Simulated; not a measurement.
## Alloy series in SrZrO3

Take SrZrO3 in the cubic perovskite structure (space group Pm-3m, No. 221; a = 4.1299 Å) as the base.

The other end (x = 1) is SrMoO3 in the cubic perovskite structure (space group Pm-3m, No. 221; a model cell, its experimental status unchecked): 12.33 Å³/atom, gap zero; this end may not be an ambient phase.

Mo replaces a fraction x of Zr; each row is one arrangement (x, atoms in the cell, starting space group or random), fully relaxed.

Level of theory: PBEsol, no spin-orbit coupling.

Notes on the quantities. deviation of the volume from the linear: Vegard-type) interpolation.

| variant | density | deviation of the volume from the linear | shortest interatomic distance |
|---|---|---|---|
| base | 5.35 g/cm³ | – | 206.5 pm |
| x(Mo) = 0.5, 10 atoms, P4/mmm (arrangement A) | 5.76 g/cm³ | 0.0 % | 199.3 pm |
| x(Mo) = 0.5, 10 atoms, Fm-3m | 5.78 g/cm³ | -0.3 % | 197.0 pm |
| x(Mo) = 0.5, 10 atoms, P4/mmm (arrangement B) | 5.77 g/cm³ | -0.2 % | 197.9 pm |

Each cell is one ordered arrangement of few atoms, which overstates ordering effects compared with a random alloy. Whether these cells are dynamically stable was not tested. No Hubbard U is applied, and correlation can decide whether such a compound is a metal. The final runs are not spin-polarised. Many cubic perovskites are stable only at high temperature; tilts and polar distortions were not tested.
